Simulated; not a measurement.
# ZnSe: energy against volume

ZnSe (zinc blende, F-43m, 23.553 Å³/atom at rest, cube axes along x, y and z) under an equal strain ε along all three axes. PBE in a plane-wave DFT program (PAW, default set), 420 eV, 10×10×10 Γ-centred mesh, Fermi-Dirac smearing 0.05 eV; ions are relaxed within the symmetry of each cell.

Here V stands for volume and E for E less E0.

| volume (Å³/atom) | E less E0 (meV/atom) | pressure (GPa) |
|---|---|---|
| 22.168 | 16.07 | 3.93 |
| 22.509 | 8.86 | 2.84 |
| 22.854 | 3.87 | 1.82 |
| 23.202 | 0.95 | 0.88 |
| 23.553 | 0.00 | 0.00 |
| 23.909 | 0.94 | -0.82 |
| 24.267 | 3.64 | -1.58 |
| 24.629 | 8.03 | -2.29 |
| 24.995 | 14.01 | -2.94 |
| 25.738 | ? | ? |

The 9 complete rows are fitted with the third-order Birch-Murnaghan form, a cubic in V^(-2/3), E against V. With u = V^(-2/3) - 0.1218, the rows have u = 0.0049211, 0.0036380, 0.0023724, 0.0011277, -0.0000967, -0.0013078, -0.0024957, -0.0036677, -0.0048237. Least squares gives E = 0.011 + 114.6·u + 632518·u² + 1463116·u³. Residuals (row less fit): 0.003, -0.010, 0.008, 0.003, -0.006, 0.000, -0.002, 0.003, -0.001; standard error 0.007 (degrees of freedom: 5). Its minimum lies at u = -0.0000906, so V0 = (0.1217094)^(-3/2) = 23.55. There d²E/du² = 1264000 and d³E/du³ = 8779000, so B0 = (4/9) × 23.55^(-7/3) × 1264000 × 0.160218 = 56.6 GPa (the last factor turns the table's units into GPa).

Task: What does the fit predict for E at V = 25.738, and how far is the calculated value from it?

Result: u = -0.0070859, so E = 0.011 + 114.6 × (-0.0070859) + 632518 × (-0.0070859)² + 1463116 × (-0.0070859)³ = 30.437 meV/atom. The calculation gives 30.42 meV/atom, 0.017 meV/atom below the prediction (0.1 % of the range of E in the table). The row lies outside the fitted rows, so this is an extrapolation. From the scatter of the fitted rows alone, a prediction at this place has a standard error of 0.027 meV/atom, so the miss is 0.6 times that.

Other structures, which can take over under pressure, weren't tried. Rows are the converged runs of the series near zero and its far end; series whose fitted rows scatter by over a few per cent of the range, as at a crossing or softening among them, aren't shown in this form.
